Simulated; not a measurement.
## How the c axis length of TiO2 (I4₁/amd, No. 141, 6 atoms in the cell; start mp-34688; metastable phase) moves with the method

No measured value is used here.

```json
[
 {"level (code)": "LDA", "value (Å)": "9.455"},
 {"level (code)": "PBE", "value (Å)": "9.701"},
 {"level (code)": "PBEsol", "value (Å)": "9.552"},
 {"level (code)": "PBE-D3(BJ)", "value (Å)": "?"},
 {"level (code)": "r²SCAN", "value (Å)": "?"},
 {"level (code)": "r²SCAN+rVV10", "value (Å)": "9.530"}
]
```

**Question.** Fill in the missing entries.

**Answer.** 
- PBE-D3(BJ), value (Å): 9.573
- r²SCAN, value (Å): 9.584

PBE, PBEsol, PBE-D3(BJ): the relaxation could not lower the start's symmetry, so the cell can be a saddle point above a distorted one. Cutoffs differ between the levels. The program's density-functional and Hartree–Fock values are scalar-relativistic unless marked +SOC, with PAW data made under PBE.

A start named mp-… is a Materials Project structure, which need not be a measured phase.
